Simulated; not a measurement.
```xyz
16
Lattice="3.8325 0.0000 0.0000 0.0000 3.8325 0.0000 0.0000 0.0000 21.8871" Properties=species:S:1:pos:R:3 pbc="T T T"
Ba     0.0000     0.0000     0.0000
O      1.9163     1.9163     0.0000
K      1.9163     1.9163     2.8067
F      0.0000     0.0000     2.7888
K      0.0000     0.0000     5.5223
F      1.9163     1.9163     5.5300
K      1.9163     1.9163     8.2344
F      0.0000     0.0000     8.2321
K      0.0000     0.0000    10.9436
F      1.9163     1.9163    10.9436
K      1.9163     1.9163    13.6528
F      0.0000     0.0000    13.6551
K      0.0000     0.0000    16.3648
F      1.9163     1.9163    16.3572
K      1.9163     1.9163    19.0805
F      0.0000     0.0000    19.0983
```

These are PBE (plane waves to 420 eV, PAW) values and carry that method's errors. No spin–orbit coupling; PBE gaps are too small against experiment. Its k-point mesh 6×6×1, Fermi–Dirac width 0.01 eV.

This cell holds two materials in layers. Name them, and give its gap.

A (001) superlattice of 1 layers of BaO and 7 of KF (both in the rock salt type), in-plane lattice that of KF; the cell holds Ba1O1K7F7.
strain of bulk BaO held on this lattice, in plane and along the normal: -2.76 %, then +2.41 %
PBE gap of the superlattice over the mesh and listed points off it: 2.26 eV
